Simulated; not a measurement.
Unnamed-code run on SnTe (hypothetical zincblende form, F-43m, 2 atoms in the cell; real SnTe has the rocksalt structure at ambient conditions): self-consistent single point.

Level of theory: PBEsol, harder PAW files (source: dft) made with PBE (plane waves; the unnamed code).

```
SnTe
1.0
    0.00000     3.59309     3.59309
    3.59309     0.00000     3.59309
    3.59309     3.59309     0.00000
Sn Te
1 1
Cartesian
  0.00000   0.00000   0.00000
  5.38963   5.38963   5.38963
```

Reference input (self-consistent single point, DFT, PBEsol, plane waves, default PAW files made with PBE): basis.ecutwfc = 420 eV; kpoints.mp_grid.grid = 6 6 6; hamiltonian.xc = pbesol; hamiltonian.pseudopotentials = {kind: paw} (the program's default PAW files); scf.occupations.method = gaussian; scf.occupations.width = 0.1 eV. This run's input differs from it in these lines:

Unnamed-code input:
```diff
@@ -10,3 +10,3 @@
 basis:
-  ecutwfc: 420.0
+  ecutwfc: 770.0
 kpoints:
@@ -15,3 +15,3 @@
   xc: pbesol
-  pseudopotentials: { kind: paw }
+  pseudopotentials: { kind: paw, source: dft }
 scf:
```

The program printed (abridged):

```
SCF iter   1: F=—  HF=-16554.541021 eV  |F-HF|=—  |Δ(HF+E_count)|=         —  Δρ=1.25e-2  dr2=2.25e-1  ethr=3.10e-3  ⟨swp⟩=5.9  Hψ=1678  notcnv=0
all-band conjugate gradients solve this SCF's bands
preconditioner: auto → none
SCF iter   2: F=—  HF=-16554.495296 eV  |F-HF|=—  |Δ(HF+E_count)|=   4.57e-2  Δρ=5.48e-3  dr2=3.52e-2  ethr=5.91e-4  ⟨swp⟩=2.8  Hψ=623  notcnv=0
SCF iter   3: F=—  HF=-16554.491117 eV  |F-HF|=—  |Δ(HF+E_count)|=   4.18e-3  Δρ=2.38e-3  dr2=1.17e-2  ethr=9.27e-5  ⟨swp⟩=2.0  Hψ=623  notcnv=0
SCF iter   4: F=—  HF=-16554.488924 eV  |F-HF|=—  |Δ(HF+E_count)|=   2.19e-3  Δρ=5.60e-4  dr2=2.19e-4  ethr=3.07e-5  ⟨swp⟩=2.0  Hψ=453  notcnv=0
SCF iter   5: F=—  HF=-16554.488953 eV  |F-HF|=—  |Δ(HF+E_count)|=   2.85e-5  Δρ=1.35e-4  dr2=1.17e-5  ethr=5.75e-7  ⟨swp⟩=2.0  Hψ=655  notcnv=0
SCF iter   6: F=—  HF=-16554.488877 eV  |F-HF|=—  |Δ(HF+E_count)|=   7.62e-5  Δρ=2.77e-5  dr2=5.40e-7  ethr=3.08e-8  ⟨swp⟩=2.0  Hψ=453  notcnv=0
SCF iter   7: F=-16554.488877 eV  HF=-16554.488877 eV  |F-HF|=1.95e-8  |Δ(HF+E_count)|=   6.71e-7  Δρ=5.07e-6  dr2=1.31e-8  ethr=2.63e-10  ⟨swp⟩=9.1  Hψ=2105  notcnv=0
SCF 1 converged in 7 iterations: F = -16554.488877 eV  dr2 = 1.31e-8
Free energy (F): -16554.488877 eV
Internal energy: -16554.487678 eV  (E = F + TS)
E sigma→0 (E₀):  -16554.488278 eV
Entropy (-TS):   -0.001199 eV (-0.599 meV/atom)
Fermi energy:    5.836479 eV
--- Forces (eV/Å), atoms counted from 1 ---
  atom   1  Sn     0.00000000    -0.00000000     0.00000000
  atom   2  Te    -0.00000000    -0.00000000     0.00000000
--- Stress (GPa, compression-positive) ---
       -1.035236       0.000000      -0.000000
        0.000000      -1.035236       0.000000
       -0.000000       0.000000      -1.035236
  P = ⅓ Tr σ = -1.0352 GPa (-10.352 kbar)
  The stress holds the Pulay correction. Without it, at fixed plane waves, as pw.x and ABINIT print it: P = -1.0356 GPa
```

The run converged in 7 iterations. Against the reference run the pressure stays at -1.04 GPa.

The starting cell comes from a database of computed structures (which also holds hypothetical and non-ambient phases and stackings), without a prior relaxation at this level. Its lattice was rescaled by up to half a per cent. The unnamed code's pressure includes its estimate of the finite-basis (Pulay) stress. A gap is left out here, as mesh or smearing make it unsure.
